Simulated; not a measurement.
## A computed series for Zn: element substitutions

Take Zn in the hcp (Mg type) structure (space group P6_3/mmc, No. 194) as the base.

```xyz
2
Lattice="2.6358 0.0000 0.0000 -1.3179 2.2827 0.0000 0.0000 0.0000 4.6573" Properties=species:S:1:pos:R:3 pbc="T T T"
Zn     0.0000     1.5218     3.4929
Zn     1.3179     0.7609     1.1643
```

Each row replaces one element on all its sites; cell and atoms are relaxed.

Calculations: PBEsol (PAW, no spin-orbit coupling).

```tsv
variant	density	shortest interatomic distance	c/a ratio
base	7.75 g/cm³	2.636 Å	1.767
Zn → V	6.35 g/cm³	(withheld)	1.803
Zn → Mg	1.79 g/cm³	3.167 Å	(withheld)
Zn → Ni	9.36 g/cm³	2.447 Å	(withheld)
```

Question: Some entries are withheld; estimate them.

Answer: 
- Zn → V, shortest interatomic distance: 2.574 Å
- Zn → Mg, c/a ratio: 1.639
- Zn → Ni, c/a ratio: 1.642

Other magnetic orders, which the real material may have, were not ruled out. Whether these cells are dynamically stable was not tested. For V in this form, whether it has been made was not checked. Starting moments died away, wholly or in part, for Zn → V; another magnetic solution may exist. Spin-polarised in the final run: Ni; the other runs are not. This is not the structure that V has at room temperature and ambient pressure. This is not the structure that Ni has at room temperature and ambient pressure.
